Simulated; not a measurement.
# Fe2Si, pressure series

Take Fe2Si (space group P-3m1, No. 164; a = 3.9057 Å, c = 4.8240 Å; ferrimagnetic) as the base.

Cell and atoms are relaxed at each pressure.

The values are results of plane-wave PAW DFT at the r2SCAN level (unnamed code 500 eV), no spin-orbit coupling, earlier PAW set, not measurements.

Notes on the quantities. enthalpy: H = E + PV relative to the base's energy.

```
variant                enthalpy  shortest interatomic distance
----------------  -------------  -----------------------------
base                          –                        2.352 Å
pressure 0.9 GPa  +0.06 eV/atom                        2.350 Å
pressure 2.1 GPa  +0.14 eV/atom                        2.346 Å
pressure 4.5 GPa  +0.30 eV/atom                        2.340 Å
pressure 9 GPa    +0.58 eV/atom                              …
pressure 15 GPa   +0.96 eV/atom                        2.315 Å
```

### Question
What belongs in the blanks?

### Answer

- pressure 9 GPa, shortest interatomic distance: 2.328 Å

The magnetic state is the one reached from the starting moments; the real material's order can differ, and small cells can't hold many antiferromagnetic ones. Load acts through the strain it causes; cell and atoms are relaxed under it. Stability against distortions was not tested. Competing high-pressure phases were not computed. Seeded moments were not kept for the base.
